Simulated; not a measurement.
Consider the surface energy of the W(110) slab, the mean of its two faces. Reaction: 9 W (bcc) → cell A.

Cell A: a slab of W (bcc, Im-3m) cut along (110), 9 atoms, oblique cell of 3.18 × 2.76 Å (7.2 Å²), symmetry Cmmm within 0.02 Å, 17.9 Å thick under 16 Å of vacuum, in-plane vectors held at the crystal's; planes from bottom to top: W × 9; all atoms within 0.5 Å of the crystal's sites, in a cell too small to show a reconstruction; spin state with PBE: run without spin, k-point mesh 18×20×1.
```yaml
crystal:
  lattice:
    - [3.18370, 0.00000, 0.00000]
    - [1.59185, 2.25122, 0.00000]
    - [0.00000, 0.00000, 34.00975]
  atoms:
    - { symbol: W, position: [0.00000, 0.00000, 0.23743] }
    - { symbol: W, position: [0.50000, 0.00000, 0.30121] }
    - { symbol: W, position: [0.00000, 0.00000, 0.36767] }
    - { symbol: W, position: [0.50000, 0.00000, 0.43382] }
    - { symbol: W, position: [0.00000, 0.00000, 0.50000] }
    - { symbol: W, position: [0.50000, 0.00000, 0.56618] }
    - { symbol: W, position: [0.00000, 0.00000, 0.63233] }
    - { symbol: W, position: [0.50000, 0.00000, 0.69879] }
    - { symbol: W, position: [0.00000, 0.00000, 0.76257] }
```

Reference: W (bcc, Im-3m), 1 atom in the cell, the relaxed perfect crystal repeated, atoms not moved again; spin state with PBE: run without spin, k-point mesh 18×20×20 on the run's own vectors.

All numbers come from an electronic-structure code, plane waves with PAW, the program's default PAW set, cutoff 420 eV, 500 eV for r2SCAN. The structures are at rest with PBE, within the held lattices; other levels are single points on them. Neutral cells; Fermi-Dirac smearing of at most 0.10 eV in the solids, energies taken to zero width. The lattices are those relaxed with PBE, so at other levels the solids can be strained, which adds to the spread. A dispersion term (D3(BJ), or D4 for r2SCAN) was computed beside these levels and is taken off wherever the name lacks it. Static lattices, no vibrational contributions. No structure search was made; lower ones may exist. The runs are scalar-relativistic, without spin-orbit coupling. No correction for cell size.

Task: Predict the value from PBE.

Result: 3.27 J/m², for 9 W (bcc) → cell A.

Task: What do the other levels give, and how wide is the spread?

Result: 
```
Method      value (J/m²)  less PBE
----------  ------------  --------
PBE+D3(BJ)          4.13      0.86
r2SCAN+D4           3.82      0.55
```

The levels shown span 0.86 J/m², from PBE (3.27) to PBE+D3(BJ) (4.13).
